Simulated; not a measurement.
Structures of equal composition on the (113) surface of silicon: 1 pair of surface atoms bonded, one H, on a paired Si at depth 0.0 Å; 1 pair of surface atoms bonded, one H, on a one-bond Si at depth 0.4 Å. Pairs and H atoms are counted per 2x1 cell, the cell that was run. The slabs share one bottom face, and each structure is named by its start. These are constructed structures in small cells; real faces may alloy, dewet or reconstruct in larger ones, and not all known structures of the face are among them. Slabs of about 17 Å, Fermi-Dirac smearing of 0.025 eV. Bottom of the slabs: built like the top, H on every dangling bond, free. Relaxed from the named starts with such symmetry as they have, on meshes of like density; energies extrapolated to zero smearing; spin only where a row says so; no spin-orbit coupling, no U. Brackets mark spin-polarised runs, whose order is one that fits the cell. Where a second, spin-polarised start was run, the lower counts.

Computed with PBE (plane waves to 420 eV, PAW).

Question: Put the candidates in order of energy per 1x1 cell, lowest first, for PBE.

Answer: 1 pair of surface atoms bonded, one H, on a paired Si at depth 0.0 Å (0.000 eV [spin, 1.0 μB a 2x1 cell], gap 0.38 eV on the mesh), 1 pair of surface atoms bonded, one H, on a one-bond Si at depth 0.4 Å (0.010 eV [spin, 1.0 μB a 2x1 cell], gap 0.29 eV on the mesh)
